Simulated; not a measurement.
Strongest site found for S on several surfaces, against ⅛ S8(g).

The numbers are results of PBE (plane waves to 420 eV, PAW), not measurements.

Counted are starts at which the adsorbate stayed whole and on top. Thin slabs; no dispersion, zero-point or thermal terms; negative values mean binding.

```csv
"surface, area an adsorbate",bonded to,E_ads (eV),shortest bond to the host (Å)
"hexagonal WC (0001) (W on top), 30 Å²",3 W,[?],2.43
"fcc Ag (111), 15 Å²",3 Ag,-0.03,2.46
"fcc Ag (111), 30 Å²",3 Ag,-0.51,2.43
"rock-salt TiC (100) (C + Ti on top), 19 Å²",C + 4 Ti,[?],1.74
"hcp Co, ferromagnetic (0001), 22 Å²",3 Co,-2.07,2.18
"hexagonal WC (0001) (W on top), 7 Å²",3 W,-2.47,2.38
"fcc Ni, ferromagnetic (111), 5 Å²",Ni,0.19,[?]
"bcc Mo (110), 14 Å²",3 Mo,-2.35,2.38
"hexagonal WC (0001) (W on top), 15 Å²",3 W,-3.09,2.40
```

Q: Complete the blanks.

A: 
- hexagonal WC (0001) (W on top), 30 Å², E_ads (eV): -3.51
- rock-salt TiC (100) (C + Ti on top), 19 Å², E_ads (eV): -0.96
- fcc Ni, ferromagnetic (111), 5 Å², shortest bond to the host (Å): 2.17
